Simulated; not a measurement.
Starting structure for Y on the 1x1 (100) surface of rock-salt TiN (cut with top plane N + Ti), one in a 2x2 cell, started at the site 'top N'.

Host crystal: rock-salt TiN, a metal or without a clear band gap (PBE).

```
CELL_PARAMETERS angstrom
      6.00603     0.00000     0.00000
      0.00000     6.00603     0.00000
      0.00000     0.00000    25.50000
ATOMIC_POSITIONS crystal
  N  0.00000 0.00000 0.37332
  N  0.00000 0.50000 0.37332
  N  0.50000 0.00000 0.37332
  N  0.50000 0.50000 0.37332
  Ti 0.25000 0.25000 0.37990
  Ti 0.25000 0.75000 0.37990
  Ti 0.75000 0.25000 0.37990
  Ti 0.75000 0.75000 0.37990
  N  0.25000 0.25000 0.45741
  N  0.25000 0.75000 0.45741
  N  0.75000 0.25000 0.45741
  N  0.75000 0.75000 0.45741
  Ti 0.00000 0.00000 0.45964
  Ti 0.00000 0.50000 0.45964
  Ti 0.50000 0.00000 0.45964
  Ti 0.50000 0.50000 0.45964
  N  0.00000 0.00000 0.54259
  N  0.00000 0.50000 0.54259
  N  0.50000 0.00000 0.54259
  N  0.50000 0.50000 0.54259
  Ti 0.25000 0.25000 0.54036
  Ti 0.25000 0.75000 0.54036
  Ti 0.75000 0.25000 0.54036
  Ti 0.75000 0.75000 0.54036
  N  0.25000 0.25000 0.62668
  N  0.25000 0.75000 0.62668
  N  0.75000 0.25000 0.62668
  N  0.75000 0.75000 0.62668
  Ti 0.00000 0.00000 0.62010
  Ti 0.00000 0.50000 0.62010
  Ti 0.50000 0.00000 0.62010
  Ti 0.50000 0.50000 0.62010
  Y  0.25000 0.25000 0.73413
```

Calculation: PBE (plane waves to 420 eV, PAW).

Model: 33-atom slab, 6.5 Å thick at the start under the adsorbate (thin: gaps and levels are the slab's own), 5x5x1 mesh, Fermi-Dirac 0.1 eV, dipole correction, 16 atoms held, the rest relaxed; start symmetry kept, larger cells not searched; no spin, no spin-orbit, no U, no dispersion correction. Held atoms (counted from 1): 1, 2, 3, 4, 5, 6, 7, 8, 9, 10, 11, 12, 13, 14, 15, 16.

Problem. Which atoms move most when this structure relaxes, how far, and what energy is gained?

Solution. the energy falls by 0.85 eV. At the end it is bonded to N + 4 Ti. In PBE it is, or lies within 0.03 eV of, the lowest of the starts that converged. Moves over a fifth of the largest (Å, atoms counted from 1):

```csv
atom,Δx,Δy,Δz
Y33,0.00,0.00,-0.51
Ti21,0.00,0.00,0.14
```

Path of the relaxation:

| step | E − E_final (eV) | largest force component (eV/Å) |
|---|---|---|
| 1 | 0.854 | 1.732 |
| 2 | 0.415 | 1.613 |
| 3 | 0.078 | 0.746 |
| 4 | 0.032 | 0.858 |
| 5 | 0.001 | 0.081 |
| 6 | 0.001 | 0.083 |
| 7 | 0.000 | 0.006 |
